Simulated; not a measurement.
Base system: InAgTe2 in the chalcopyrite structure (space group I-42d, No. 122; a = 6.5688 Å, c = 13.0031 Å).

All numbers come from PBE, no spin-orbit coupling.

Base values:

```
Item                  Result
-------------------  -------
Lattice parameter a  6.569 Å
```

Modification: a hydrostatic pressure of 15 GPa, under which the relaxation leaves the chalcopyrite structure for a strongly flattened cell of the same space group.

Task: Estimate the effect on the lattice parameter a.

Result: The lattice parameter a rises by 1.247 Å, from 6.569 Å to 7.816 Å. This is a structural collapse, not the elastic response of chalcopyrite: c falls from 13.003 Å to 5.924 Å, the volume per atom falls from 35.07 Å³ to 22.62 Å³, and the gap closes.

A case with no gap was solved on a k-mesh chosen for an insulator, which is coarse for it. From pressure 15 GPa on, the axis ratios lie over 15 % from the base's, so the cell there is far from its starting form. Load acts through the strain it causes; cell and atoms are relaxed under it. Whether these cells are dynamically stable was not tested. No other phases were tried under pressure. All final runs are without spin polarisation.
